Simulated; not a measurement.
# ZnTe (zinc blende type) under epitaxial strain on (111)

In-plane vectors held, the normal and the atoms relaxed at PBE; strains carry about 0.1 % of mesh error. Materials are held in the type named, stable or not.

Calculation: PBE (plane waves to 420 eV, PAW). Spin–orbit coupling is left out; with elements this heavy it can move edges by tenths of an eV.

```json
[
 {"in-plane lattice of": "ZnSe", "strain a1 (%)": "-7.23", "strain a2 (%)": "-7.23", "strain along the normal (%)": "+4.50", "PBE gap (eV)": "0.80", "HSE06 gap (eV)": "–", "HSE06+SOC gap (eV)": "–"},
 {"in-plane lattice of": "InP", "strain a1 (%)": "-3.56", "strain a2 (%)": "-3.56", "strain along the normal (%)": "+2.09", "PBE gap (eV)": "1.11", "HSE06 gap (eV)": "–", "HSE06+SOC gap (eV)": "–"},
 {"in-plane lattice of": "MgSe", "strain a1 (%)": "-2.99", "strain a2 (%)": "-2.99", "strain along the normal (%)": "+1.74", "PBE gap (eV)": "1.12", "HSE06 gap (eV)": "–", "HSE06+SOC gap (eV)": "–"},
 {"in-plane lattice of": "CdTe", "strain a1 (%)": "+7.12", "strain a2 (%)": "+7.12", "strain along the normal (%)": "…", "PBE gap (eV)": "…", "HSE06 gap (eV)": "–", "HSE06+SOC gap (eV)": "–"}
]
```

Task: Some entries are withheld; supply them.

Result: 
- CdTe, strain along the normal (%): -3.58
- CdTe, PBE gap (eV): 0.61
